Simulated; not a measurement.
Band offsets of GaAs less AlAs at a (110) junction, both in the zinc blende type on the lattice of Ge, plain interfaces, from a 7/7 superlattice relaxed at PBE. Every level ran on that geometry; hybrids on coarser meshes.

Levels used, each named beside its values: PBE (plane waves to 420 eV, PAW); HSE06 (plane waves to 420 eV, PAW); HSE06 with spin-orbit coupling (plane waves to 420 eV, PAW). Geometries and values that name no level are of the first. Values not marked SOC have no spin–orbit coupling; PBE gaps are too small against experiment. Its k-point mesh 8×6×1, Fermi–Dirac width 0.01 eV. HSE06 ran on meshes of its own (5×4×5, 4×3×1, 4×3×4); its edges and gaps are taken over the mesh and over extra points off it, mostly where PBE has its edges.

```
level                     valence offset (eV)  conduction offset (eV)  alignment
------------------------  -------------------  ----------------------  ---------
PBE                                     +0.42                   -0.93     type I
HSE06 edges, PBE line-up                    ?                       ?          ?
HSE06                                       ?                       ?          –
HSE06+SOC                                   ?                       ?          ?
```

What belongs in the gaps?


- HSE06 edges, PBE line-up, valence offset (eV): +0.47
- HSE06 edges, PBE line-up, conduction offset (eV): -0.67
- HSE06 edges, PBE line-up, alignment: type I
- HSE06, valence offset (eV): +0.47
- HSE06, conduction offset (eV): -0.67
- HSE06+SOC, valence offset (eV): +0.50
- HSE06+SOC, conduction offset (eV): -0.65
- HSE06+SOC, alignment: type I

Against the last row, PBE's valence offset differs by -0.08 eV and its conduction offset by -0.28 eV (PBE less that row).
